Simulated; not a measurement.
The reference is Y in the hcp (Mg type) structure (space group P6_3/mmc, No. 194; a = 3.656 Å, c = 5.679 Å). Axes: x lies along a and z along c of the hexagonal cell.

All numbers come from an electronic-structure code, PBE, PAW, cutoff 420 eV, scalar-relativistic without spin-orbit coupling, earlier PAW set.

Base values:

```
Quantity                         Value
-----------------------------  -------
Shortest interatomic distance  3.538 Å
```

Modification: a free-standing slab of 4 layers (4 atoms, 1 a layer) is cut normal to the z axis, with 15 Å of vacuum and the in-plane cell held at bulk.

Task: Predict the new excess energy per area of both faces and shortest interatomic distance.

Result: The excess energy per area of both faces (slab less bulk energy over the cell's area: twice a surface energy) amounts to 2.02 J/m² (uncertain by up to 0.06 J/m²); the shortest interatomic distance falls by 0.053 Å, from 3.538 Å to 3.485 Å.

Slab and bulk use different k-meshes, which limits the precision of the excess energy. Whether these cells are dynamically stable was not tested. All final runs are without spin polarisation.
